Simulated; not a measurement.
Defect migration in tetragonal SrTiO3: interstitial H, charge state +1. Calculation: PBE, PAW (plane waves to 420 eV).

80-site cell at the relaxed PBE lattice, one k-point at (0.250, 0.250, 0.250), smearing 0.01 eV, spin-restricted, no finite-size correction. Energies are static. The charge state is imposed; whether it is stable for some Fermi level was not computed. Sites that were not tried may lie lower.

Barriers: single points on a 2×2×2 k-point mesh shifted by half a step at the bands' geometries.

Relaxed starting cell (atoms counted from 1):

```yaml
crystal:
  lattice:
    - [11.11060, 0.00000, 0.00000]
    - [0.00000, 11.11060, 0.00000]
    - [0.00000, 0.00000, 7.89363]
  atoms:
    - { symbol: Sr, position: [0.25246, 0.00040, 0.25496] }
    - { symbol: Sr, position: [0.24859, 0.50238, 0.25305] }
    - { symbol: Sr, position: [0.75151, 0.00428, 0.25289] }
    - { symbol: Sr, position: [0.76128, 0.49146, 0.24579] }
    - { symbol: Sr, position: [0.00159, 0.25172, 0.25532] }
    - { symbol: Sr, position: [0.00566, 0.75017, 0.25240] }
    - { symbol: Sr, position: [0.50374, 0.24732, 0.25243] }
    - { symbol: Sr, position: [0.49246, 0.76088, 0.24488] }
    - { symbol: Ti, position: [0.00484, 0.00400, 0.00837] }
    - { symbol: Ti, position: [0.00325, 0.50167, 0.00528] }
    - { symbol: Ti, position: [0.50276, 0.00229, 0.00507] }
    - { symbol: Ti, position: [0.50617, 0.50530, 0.01136] }
    - { symbol: Ti, position: [0.25410, 0.25313, 0.01088] }
    - { symbol: Ti, position: [0.25173, 0.75173, 0.00552] }
    - { symbol: Ti, position: [0.75274, 0.25086, 0.00568] }
    - { symbol: Ti, position: [0.75161, 0.75055, 0.01333] }
    - { symbol: O, position: [0.23554, 0.23440, 0.24405] }
    - { symbol: O, position: [0.24336, 0.74158, 0.24442] }
    - { symbol: O, position: [0.74378, 0.24121, 0.24436] }
    - { symbol: O, position: [0.72841, 0.72753, 0.24725] }
    - { symbol: O, position: [0.01306, 0.01430, 0.24399] }
    - { symbol: O, position: [0.00657, 0.50592, 0.24437] }
    - { symbol: O, position: [0.50574, 0.00662, 0.24440] }
    - { symbol: O, position: [0.51978, 0.52118, 0.24711] }
    - { symbol: O, position: [0.12383, 0.37280, 0.99373] }
    - { symbol: O, position: [0.12151, 0.87154, 0.99512] }
    - { symbol: O, position: [0.62363, 0.37316, 0.99714] }
    - { symbol: O, position: [0.62134, 0.87120, 0.99552] }
    - { symbol: O, position: [0.12404, 0.12214, 0.96844] }
    - { symbol: O, position: [0.12449, 0.62282, 0.98227] }
    - { symbol: O, position: [0.62460, 0.12270, 0.98231] }
    - { symbol: O, position: [0.62398, 0.62224, 0.96114] }
    - { symbol: O, position: [0.37398, 0.37484, 0.02726] }
    - { symbol: O, position: [0.37173, 0.87547, 0.01014] }
    - { symbol: O, position: [0.87484, 0.37236, 0.01000] }
    - { symbol: O, position: [0.87077, 0.87146, 0.02787] }
    - { symbol: O, position: [0.37471, 0.12469, 0.99243] }
    - { symbol: O, position: [0.37496, 0.62449, 0.99342] }
    - { symbol: O, position: [0.87339, 0.12225, 0.99162] }
    - { symbol: O, position: [0.87296, 0.62217, 0.99457] }
    - { symbol: Sr, position: [0.00050, 0.25248, 0.75634] }
    - { symbol: Sr, position: [0.00377, 0.74978, 0.75826] }
    - { symbol: Sr, position: [0.50269, 0.24767, 0.75869] }
    - { symbol: Sr, position: [0.50016, 0.75253, 0.75256] }
    - { symbol: Sr, position: [0.25329, 0.99973, 0.75569] }
    - { symbol: Sr, position: [0.24901, 0.50173, 0.75850] }
    - { symbol: Sr, position: [0.75111, 0.00281, 0.75790] }
    - { symbol: Sr, position: [0.75318, 0.49961, 0.75182] }
    - { symbol: Ti, position: [0.24907, 0.24784, 0.50971] }
    - { symbol: Ti, position: [0.25343, 0.75125, 0.50658] }
    - { symbol: Ti, position: [0.75280, 0.25194, 0.50667] }
    - { symbol: Ti, position: [0.76156, 0.76018, 0.50910] }
    - { symbol: Ti, position: [0.00327, 0.00173, 0.50981] }
    - { symbol: Ti, position: [0.00265, 0.50247, 0.50706] }
    - { symbol: Ti, position: [0.50367, 0.00144, 0.50690] }
    - { symbol: Ti, position: [0.48965, 0.48785, 0.50978] }
    - { symbol: O, position: [0.98587, 0.98368, 0.74321] }
    - { symbol: O, position: [0.99244, 0.49195, 0.74503] }
    - { symbol: O, position: [0.49302, 0.99128, 0.74500] }
    - { symbol: O, position: [0.48503, 0.48264, 0.74224] }
    - { symbol: O, position: [0.26399, 0.26408, 0.74312] }
    - { symbol: O, position: [0.25616, 0.75686, 0.74521] }
    - { symbol: O, position: [0.75560, 0.25732, 0.74518] }
    - { symbol: O, position: [0.76425, 0.76419, 0.74243] }
    - { symbol: O, position: [0.37235, 0.12275, 0.49522] }
    - { symbol: O, position: [0.37191, 0.62070, 0.49526] }
    - { symbol: O, position: [0.87309, 0.12225, 0.49593] }
    - { symbol: O, position: [0.87315, 0.62385, 0.49358] }
    - { symbol: O, position: [0.37470, 0.37168, 0.46244] }
    - { symbol: O, position: [0.37563, 0.87213, 0.48253] }
    - { symbol: O, position: [0.87509, 0.37271, 0.48249] }
    - { symbol: O, position: [0.87711, 0.87416, 0.46350] }
    - { symbol: O, position: [0.12322, 0.12576, 0.52448] }
    - { symbol: O, position: [0.12261, 0.62539, 0.51088] }
    - { symbol: O, position: [0.62276, 0.12511, 0.51088] }
    - { symbol: O, position: [0.62279, 0.62514, 0.52659] }
    - { symbol: O, position: [0.12583, 0.37492, 0.49366] }
    - { symbol: O, position: [0.12533, 0.87575, 0.49259] }
    - { symbol: O, position: [0.62387, 0.37447, 0.49138] }
    - { symbol: O, position: [0.62691, 0.87554, 0.49235] }
    - { symbol: H, position: [0.62404, 0.62455, 0.40251] }
```
Cell charge +1.

End state 1 differs by these moves (Å; atoms that move under 0.15 Å are left out):

```csv
atom,element,Δx,Δy,Δz
4,Sr,-0.12,0.11,0.04
17,O,0.14,0.14,0.01
18,O,0.12,0.11,0.01
20,O,0.24,0.23,-0.02
24,O,-0.14,-0.12,-0.01
25,O,0.13,0.14,0.02
26,O,0.16,0.15,0.01
27,O,0.14,0.14,0.00
28,O,0.15,0.16,0.01
29,O,-0.01,0.14,0.13
30,O,-0.01,0.14,0.08
31,O,-0.02,0.14,0.08
32,O,0.00,0.15,0.18
33,O,0.13,-0.03,-0.15
34,O,0.15,-0.02,-0.08
36,O,0.17,0.02,-0.16
57,O,0.15,0.15,0.01
58,O,0.11,0.11,0.00
60,O,0.13,0.13,0.01
65,O,0.20,0.23,0.01
66,O,0.32,0.30,0.02
67,O,0.21,0.24,0.02
68,O,0.21,0.23,0.02
69,O,-0.15,0.23,0.17
70,O,-0.13,0.25,0.08
71,O,-0.11,0.24,0.08
72,O,-0.14,0.24,0.16
73,O,0.20,-0.11,-0.13
74,O,0.25,-0.10,-0.08
75,O,0.22,-0.11,-0.08
76,O,0.23,-0.11,-0.15
77,O,-0.13,-0.09,0.00
78,O,-0.12,-0.10,0.01
80,O,-0.18,-0.19,0.01
81,H,-0.49,0.57,0.77
```

### Question
What is the computed forward and backward barriers to end state 1 (PBE, PAW)?

### Answer
forward 0.16 eV, backward 0.15 eV; at the saddle point atom 81 has neighbours O at 0.96 Å. The saddle point's order was not checked, and it lies on a symmetry element of the cell, where a band can be held.
